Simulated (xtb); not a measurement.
xtb 6.7.1, GFN2-xTB: La(NMe2)(acac)2 (CC1=CC(C)=[O]->[La]2([O]1)([O]C(C)=CC(C)=[O]->2)[N](C)C), 38 atoms. The geometry is a generated start, not checked to be a minimum at this level.

```json
{
  "method": "GFN2-xTB",
  "--acc": "1 (default)",
  "--etemp (K)": "300 (default)",
  "detailed input (--input)": "none: ANC optimiser, Lindh (1995) Hessian, microcycle=20, maxdispl=1.0, hlow=0.01 (default)",
  "basis_functions": "98",
  "valence_electrons": "100"
}
```

Charge 0 and multiplicity 1 are set for this test and not shown to be the ground state.

The structure is relaxed from this start with --opt LEVEL for the levels crude, sloppy, loose, lax, normal, tight, vtight, extreme, once each. Up to the end of the extreme run atoms move by at most 1.3 Å along an axis.

**Question.** What is the loosest level that ends within 5 meV of the extreme run, and how many cycles does it take?

**Answer.** normal: 69 cycles against 122, ending 1.6 meV above.

```tsv
level	cycles	energy above the extreme run (meV)	gradient norm (eV/Å)
crude	1	67	0.060
sloppy	1	67	0.060
loose	1	67	0.060
lax	1	67	0.060
normal	69	1.6	0.041
tight	79	0.64	0.011
vtight	94	0.23	0.0033
extreme	122	—	0.0023
```
